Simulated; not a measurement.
# Thickness series in hypothetical fluorite YbSi2

The parent structure is YbSi$_{2}$ in the fluorite structure (space group Fm-3m, No. 225; a = 6.457 Å; a hypothetical phase, not in the database extracts checked). Axes: x, y, z lie along the cube axes.

Free-standing slabs (3 atom(s) a layer) normal to [111] with 15 Å of vacuum; in-plane cell held at bulk. The atoms were relaxed from stacks of Si–Yb–Si layers, and all slabs keep P-3m1 symmetry. The 1- and 3-layer slabs keep Si outermost; the 2-, 4-, 5- and 6-layer slabs rearranged so that Yb lies outermost, and are no longer simple cuts of fluorite.

Calculations: PBE (PAW; 420 eV plane waves; spin-orbit coupling left out), earlier PAW set.

```json
[
 {"change": "base", "shortest interatomic distance": "2.796 Å", "thickness between the outermost nuclei": "–"},
 {"change": "1 layer", "shortest interatomic distance": "2.725 Å", "thickness between the outermost nuclei": "1.38 Å"},
 {"change": "2 layers", "shortest interatomic distance": "2.375 Å", "thickness between the outermost nuclei": "4.79 Å"},
 {"change": "3 layers", "shortest interatomic distance": "…", "thickness between the outermost nuclei": "8.43 Å"},
 {"change": "4 layers", "shortest interatomic distance": "2.413 Å", "thickness between the outermost nuclei": "11.79 Å"},
 {"change": "5 layers", "shortest interatomic distance": "2.698 Å", "thickness between the outermost nuclei": "18.41 Å"},
 {"change": "6 layers", "shortest interatomic distance": "2.402 Å", "thickness between the outermost nuclei": "18.75 Å"}
]
```

Task: What belongs in the blanks?

Result: 
- 3 layers, shortest interatomic distance: 2.695 Å

The state of the 4f shell was not checked for lower solutions. No phonon test of stability was made. Starting moments died away, wholly or in part, for the base; another magnetic solution may exist. The final runs are not spin-polarised.
